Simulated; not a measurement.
## What biaxial strain −0.28 %, plane normal [001], relaxed out of plane does to YB2C2

Base system: YB2C2 (space group P4_2/mmc, No. 131; a = 3.781 Å, c = 7.068 Å; a cell from a computed database, its experimental status unchecked). Axes: x, y, z lie along a, b, c of the conventional cell.

It is then changed as follows: compressive biaxial strain of 0.28 % in the plane normal to [001], as in epitaxy on a mismatched substrate; the out-of-plane cell vector and the atoms relax.

All numbers come from PBEsol, PAW, 420 eV (no spin-orbit coupling). Γ-centred 12×12×7 mesh, Fermi–Dirac width 0.05 eV.

The volume per atom shrinks by 0.046 Å³ to 10.06 Å³ and the space group is still P4_2/mmc (No. 131). The shortest interatomic distance shrinks by 0.004 Å, from 1.417 Å to 1.413 Å and the pressure (mean of the normal stresses, compression positive) goes from zero to 1.4 GPa. The band gap is still zero and the out-of-plane strain amounts to +0.11 % (rough). The mean in-plane stress (compression positive) comes out as +2.0 GPa (rough).

Final structure (turned so that z lies along the plane normal):

```
CELL_PARAMETERS angstrom
      3.77003     0.00000     0.00000
      0.00000     3.77003     0.00000
      0.00000     0.00000     7.07601
ATOMIC_POSITIONS crystal
  Y  0.00000 0.00000 0.75000
  Y  0.00000 0.00000 0.25000
  B  0.21570 0.50000 0.00000
  B  0.78430 0.50000 0.00000
  B  0.50000 0.21570 0.50000
  B  0.50000 0.78430 0.50000
  C  0.50000 0.18741 0.00000
  C  0.50000 0.81259 0.00000
  C  0.81259 0.50000 0.50000
  C  0.18741 0.50000 0.50000
```

Cost of the whole job for the changed cell (relaxation, final SCF and bands): around 2.4 core-minutes (rough).

Without a gap, meshes like the base's 12×12×7 leave anisotropic stresses uncertain by several tenths of a GPa, and small strain energies with them. Stability against distortions was not tested. All final runs are without spin polarisation.
